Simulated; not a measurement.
Base system: BP in the zinc blende structure (space group F-43m, No. 216; a = 4.537 Å).

Perturbation: Al takes the place of B on all its sites, then cell and atoms are relaxed.

Levels (PAW): r2SCAN (500 eV, no spin-orbit coupling); HSE06+SOC (420 eV, spin-orbit coupling included).

The geometry is relaxed with r2SCAN.

```
Item                                       Result
----------------------------  -------------------
r2SCAN band gap                           1.93 eV
r2SCAN valence-band top at Γ  0.00, 0.00, 0.00 eV
```

With HSE06+SOC at the same geometry, the band gap goes up by 0.335 eV, from 1.93 eV to 2.26 eV; the valence-band top at Γ (three highest Kramers pairs, from the VBM) changes from 0.00, 0.00, 0.00 eV to 0.00, 0.00, -0.06 eV. The threefold valence maximum splits by Δso ≈ 0.06 eV.

Single points use the geometry relaxed with r2SCAN. HSE06 was sampled on its mesh, a few special points and the semilocal edge points, so its gap is an upper bound. The spin-orbit shifts are approximate. No phonon test of stability was made.
